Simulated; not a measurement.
Start from MgO in the rock salt structure (space group Fm-3m, No. 225; a = 4.254 Å). Axes: x, y, z lie along the cube axes.

All numbers come from Kohn–Sham DFT with the PBE functional, run with PAW and 420 eV plane waves, no SOC.

Base values:

| Property | Value |
|---|---|
| Band gap | 4.46 eV |
| Valence-band top at Γ | 0.00, 0.00, 0.00 eV |

Now apply this change: tensor shear ε_xy = +1.71 % (engineering shear γ = 0.0342); the atoms relax in the strained cell.

Task: How does this affect the energy relative to the base, stress, band gap and valence-band top at Γ?

Result: The energy grows by 5.0 meV/atom; the stress (xx, yy, zz, yz, xz, xy; compression positive) comes out as (0.14, 0.14, -0.10, 0.00, 0.00, -4.84) GPa; the band gap decreases by 0.14 eV (4.46 eV → 4.32 eV); the valence-band top at Γ (three highest levels, from the VBM) changes from 0.00, 0.00, 0.00 eV to 0.00, -0.13, -0.25 eV.

Stability against distortions was not tested.
